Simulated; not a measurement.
Adsorption energy and surface dipole of H2 on the 1x1 (111) surface of ScAl3 (cut with top plane 3 Al + Sc), one in a 1x1 cell, started at the site 'hollow Al-Al-Sc over Al at depth 4.9 Å', worked from the runs' numbers; total energies count from the potentials' own zero.

Host crystal: ScAl3, a metal or without a clear band gap (PBE).

Level of theory: PBE with D3(BJ) dispersion (plane waves to 420 eV, PAW).

Model: 18-atom slab, 7.4 Å thick at the start under the adsorbate (thin: gaps and levels are the slab's own), 6x6x1 mesh, Fermi-Dirac 0.1 eV, dipole correction, 8 atoms held, the rest relaxed; no symmetry held; no spin, no spin-orbit, no U. At the end it is bonded to Sc. In D3-corrected PBE it is, or lies within 0.03 eV of, the lowest of the starts that converged.

```json
[
 {"quantity": "slab with the adsorbate", "value": "-15032.582 eV"},
 {"quantity": "clean slab, same cell and mesh", "value": "-15000.452 eV"},
 {"quantity": "reference, H2(g)", "value": "-31.747 eV"},
 {"quantity": "area of the cell", "value": "29.20 Å²"},
 {"quantity": "change of the step from the bottom to the top vacuum level", "value": "-0.249 eV"}
]
```

Problem. What is the adsorption energy against this reference?

Solution. E(slab + adsorbate) − E(slab) − E(reference) = -0.38 eV, so in this state the adsorbate is more stable than in the reference, at a coverage of 3.42 a nm².

Problem. What dipole does adsorption add to the slab along the outward normal (Helmholtz relation, ε₀ = 0.005526 e/(V·Å))?

Solution. p = −ε₀·A·ΔV = 0.040 e·Å = 0.19 D; its positive end points to the vacuum, which lowers the vacuum level.
